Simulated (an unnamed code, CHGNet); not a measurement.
For chalcopyrite LiInTe₂, the machine-learned potential CHGNet-r²SCAN (trained on r²SCAN data) gives:

lattice constant a: 6.458 Å
c axis length: 12.581 Å

Q: What does r²SCAN-D4 in the unnamed code (PAW) give for the same quantities?

A: 
- lattice constant a: 6.454 Å (falls by 0.1 %)
- lattice parameter c: 12.624 Å (increases by 0.3 %)

Changes are worked out from the printed values.

Unless a cell is named, each level is at its own relaxed cell (CHGNet-r²SCAN 32.79, r²SCAN-D4 32.87 Å³/atom).

The unnamed code's density-functional and Hartree–Fock values are scalar-relativistic unless marked +SOC, with PAW data made under PBE.

The unnamed code is a first-principles code.
